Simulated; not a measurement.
Results of r²SCAN+rVV10 (PAW) for ZrAl₃ (I4/mmm, No. 139).

Numerical settings: plane-wave cutoff 560 eV, 20×20×20 k mesh, Fermi–Dirac smearing 0.05 eV, scalar-relativistic PAW data made under PBE.

Energies at three volumes about the minimum:

```
V (Å³/atom)  E − E_lowest (meV/atom)
-----------  -----------------------
16.803                          2.48
17.146                          0.00
17.489                          2.29
```

Fit a parabola by hand: where is the minimum, and what is the bulk modulus?

Slopes: (0.00 − 2.48)/(17.146 − 16.803) = -7.230 and (2.29 − 0.00)/(17.489 − 17.146) = 6.676 meV/Å³. Curvature E″ = 2 × (6.676 − (-7.230))/(17.489 − 16.803) = 40.542 meV/Å⁶. From the middle of the first interval, the slope vanishes at V0 = 16.9745 − (-7.230)/40.542 = 17.153 Å³/atom. B = V0 E″ = 17.153 × 40.542 meV/Å³ × 0.1602 GPa per meV/Å³ = 111 GPa. The full Birch–Murnaghan fit to all volumes gives V0 = 17.147 Å³/atom and B0 = 111 GPa.

Shape and atoms are relaxed at each volume.

Note: the bulk modulus comes from volumes at which shape and atoms were relaxed.
